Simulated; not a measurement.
## Zn on the B site + 1 H (zinc-blende BN host)

Level of theory: PBE, PAW (plane waves to 420 eV). Details: 64-site cell; 2×2×2 shifted k-points; start: the B site; H at the bond centre; energies good to tenths of an eV.

Neighbours after relaxation, in Å: of the Zn atom: H 1.55, N 1.75, N 1.75, N 1.84, N 2.08; of the H atom: N 1.04, Zn 1.55, B 1.78, B 1.78, N 1.85, N 2.04, N 2.04.

The name describes the start; the neighbours show where the atoms ended.

```
charge         moment (μB)  largest move off a lattice site (Å)
------  ------------------  -----------------------------------
0       not spin-polarised                                 0.31
```

Not the lowest form: the same atoms on another site or from another start ended lower, by 0.29 eV at charge 0.
